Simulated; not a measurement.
**LiF, alloy series**

Take LiF in the rock salt structure (space group Fm-3m, No. 225; a = 4.008 Å) as the base.

The other end (x = 1) is NaF in the rock salt structure (space group Fm-3m, No. 225): 12.40 Å³/atom, gap 6.20 eV.

Na replaces a fraction x of Li; each row is one arrangement (x, atoms in the cell, starting space group or random), fully relaxed.

Levels (PAW): PBEsol (420 eV, no SOC); HSE06 (420 eV, without spin-orbit coupling).

```csv
Na fraction x,"band gap, PBEsol (eV)","band gap, HSE06 (eV)"
0,9.05,11.54
"0.25 (I4/mmm, 8 atoms)",7.80,10.21
"0.25 (C2/m, 8 atoms)",7.78,10.19
"0.667 (P-3m1, 6 atoms)",?,?
"0.75 (Pm-3m, 8 atoms)",6.55,8.87
"0.75 (I4/mmm, 8 atoms)",6.54,8.87
1,6.20,8.50
```

Q: Fit E_g(x) = (1 − x) E_g(0) + x E_g(1) − b x(1 − x) with the ends held to the rows shown and predict the withheld row.

A: Least squares on the printed values gives 

- PBEsol: b = 2.44 eV, against 7.15 eV from the straight line alone (largest residual 0.10 eV); this predicts 6.61 eV, and the run gives 6.70 eV, 0.09 higher
- HSE06: b = 2.59 eV, against 9.51 eV from the straight line alone (largest residual 0.11 eV); this predicts 8.94 eV, and the run gives 9.04 eV, 0.10 higher.

Single points use the geometry relaxed with PBEsol. These are small ordered cells, not random alloys; other orderings at the same x differ. Stability against distortions was not tested.
